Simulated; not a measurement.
# (Sr,Ba)HfO3: BaHf₂SrO₆

A 20-atom cell of (Sr,Ba)HfO3 started in the perovskite structure, site fractions Sr 0.500, Ba 0.500, short-range order +0.33 among the nearest mixed sites of the first mixed sublattice (0 is random, a negative value favours unlike neighbours), space group P1 at the end.

Calculation: PBE (plane waves to 420 eV, PAW). No spin–orbit coupling; PBE gaps are too small against experiment. Its k-point mesh 4×4×3, Fermi–Dirac width 0.01 eV.

volume per atom: 14.46 Å³
Ba–O bonds (within 1.22 times the sum of covalent radii): 2.980 Å on average, from 2.729 to 3.238 (24)
Hf–O bonds (within 1.22 times the sum of covalent radii): 2.100 Å on average, from 2.076 to 2.129 (24)
O–Sr bonds (within 1.22 times the sum of covalent radii): 2.888 Å on average, from 2.585 to 3.126 (22)
Hf–Sr bonds (within 1.22 times the sum of covalent radii): 3.587 Å on average, from 3.554 to 3.618 (16)
check of the structure type: not passed: over a tenth of the atoms count other neighbours than the ideal type within 1.2 times their shortest bond (scaled by covalent radii), so no mixing enthalpy is given
PBE gap over the mesh and listed points off it: 3.87 eV

```
CELL_PARAMETERS angstrom
      4.15928     4.17875    -0.00079
     -4.16454     4.18400     0.00010
     -0.00089    -0.00070     8.30679
ATOMIC_POSITIONS crystal
  Sr 0.00074 0.00126 0.99983
  Ba 0.00122 0.99502 0.49968
  Sr 0.50969 0.49978 0.99957
  Ba 0.50243 0.50545 0.49978
  Hf 0.50280 0.00012 0.24539
  Hf 0.50265 0.99998 0.75403
  Hf 0.00330 0.50090 0.24539
  Hf 0.00317 0.50077 0.75401
  O  0.51889 0.93755 0.99971
  O  0.49319 0.04328 0.49969
  O  0.98375 0.56303 0.99968
  O  0.01298 0.45764 0.49968
  O  0.24865 0.75474 0.26322
  O  0.25149 0.75145 0.73612
  O  0.75719 0.24626 0.22033
  O  0.75382 0.24920 0.77906
  O  0.25717 0.25472 0.20885
  O  0.25374 0.25139 0.79059
  O  0.74905 0.74662 0.27661
  O  0.75146 0.74917 0.72271
```
